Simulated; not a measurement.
Lattice thermal conductivity (direction average) of BAs in the zinc blende structure from a three-phonon Boltzmann calculation with natural isotopes, LDA functional, plane-wave PAW; third-order constants from a 54-atom supercell out to 4.3 Å, harmonic mesh 6×6×6, k mesh 12×12×12, scattering mesh 19×19×19. Four-phonon scattering is left out; in BAs it is strong and grows with temperature, so these values lie well above the real crystal's and fall off too slowly on heating. Dynamical quadrupoles are not included in the interpolation of the phonons between the solved wave vectors. Unless called populations, κ holds the coherence term between modes besides the Boltzmann populations.

| T (K) | κ (W/m/K) |
|---|---|
| 200 | 3430 |
| 250 | 3020 |
| 300 | 2700 |
| 400 | 2210 |
| 500 | 1860 |
| 600 | 1610 |
| 800 | ? |
| 1000 | 1040 |

### Question
Fit a power law y = A x^b to κ (y) against T (x) over the rows shown, predict the withheld row, and say how far to trust it.

### Answer
With u = ln x and v = ln y, the means are 6.005 and 7.659, Σ(u−ū)(v−v̄) = -1.363 and Σ(u−ū)² = 1.837, so the slope is -0.742 and the intercept 12.11. The largest residual of the fit is 150. At x = 800 it predicts 1280; the computed value is 1270, so the interpolation misses by +10.3 (+0.8 %). The form of the fit is imposed, not derived, and one withheld row is a single test of it.

Supercell, cutoff and meshes were set by a common rule and not converged for this crystal in particular.

Whether this phase is the stable one at each condition was not tested.

The PAW data sets were generated under PBE and serve the other functionals too.
